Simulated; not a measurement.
**ZnF2: energy against strain**

ZnF2 (rutile, P4_2/mnm, 12.197 Å³/atom at rest, c along z) under an equal strain ε in the (001) plane with the normal axis free, as in a coherent film. PBE in a plane-wave DFT program (PAW, default set), 420 eV, 7×7×10 Γ-centred mesh, Fermi-Dirac smearing 0.05 eV; ions are relaxed within the symmetry of each cell.

Here s stands for strain and y for E less E0.

```
strain (%)  E less E0 (meV/atom)
----------  --------------------
-1.20                       1.33
-0.60                       0.34
0.00                        0.00
0.60                        0.31
1.20                        1.24
3.00                           ?
```

Fit y of the 5 rows that show it with a parabola. Least squares gives y = 0.003 - 0.0350·s + 0.8909·s². Residuals (row less fit): 0.002, -0.005, -0.003, 0.007, -0.004; standard error 0.007 (degrees of freedom: 2). Twice the quadratic coefficient over the volume, 2 × 0.8909 meV × 10⁴ × 0.1602 / 12.197 Å³, is twice the biaxial elastic modulus of this plane = 234 ± 1.4 GPa.

Problem. Predict the withheld y at s = 3.00 from the fit, and compare with the calculation.

Solution. y = 0.003 - 0.0350 × 3.0 + 0.8909 × 3.0² = 7.916 meV/atom. The calculation gives 7.24 meV/atom, 0.676 meV/atom below the prediction (9.3 % of the range of y in the table). The row lies outside the fitted rows, so this is an extrapolation. From the scatter of the fitted rows alone, a prediction at this place has a standard error of 0.046 meV/atom, so the miss is 14.7 times that.

One order more, fitted to all 11 runs of the series, follows each within 0.03, so the miss is the next term of a smooth law. Rows are the converged runs of the series near zero and its far end; series whose fitted rows scatter by over a few per cent of the range, as at a crossing or softening among them, aren't shown in this form. Most that stay on the fit to the last digits aren't either.
